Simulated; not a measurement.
The structure below was relaxed with plane-wave PAW DFT at the PBEsol-D3(BJ) level (unnamed code 420 eV), no spin-orbit coupling, earlier PAW set.

Space group P6₃/mmc (No. 194); a = 2.925 Å, b = 2.925 Å, c = 12.094 Å, α = 90.00°, β = 90.00°, γ = 120.00°

```tsv
atom	site	symmetry	x	y	z
Ge	2c	-6m2	0.3333	0.6667	0.2500
Mo	4f	3m.	0.6667	0.3333	0.0831
```

Q: Write out a cell with all atoms.

A: 
```xyz
6
Lattice="2.9250 0.0000 0.0000 -1.4625 2.5331 0.0000 0.0000 0.0000 12.0937" Properties=species:S:1:pos:R:3 pbc="T T T"
Ge     0.0000     1.6887     3.0234
Ge     1.4625     0.8444     9.0703
Mo     0.0000     1.6887     7.0517
Mo     1.4625     0.8444     1.0049
Mo     1.4625     0.8444     5.0420
Mo     0.0000     1.6887    11.0888
```
This is the conventional cell.

Stability against distortions was not tested. The final runs are not spin-polarised. The cell was made from GeS2 by this change: S → Mo; the result is a hypothetical phase, not in the database extracts checked. Mo2Ge changed shape or symmetry markedly on relaxing and may have left the parent's structure type. The D3 term's C6 switches between coordination references near this geometry, which can add small steps to energies.
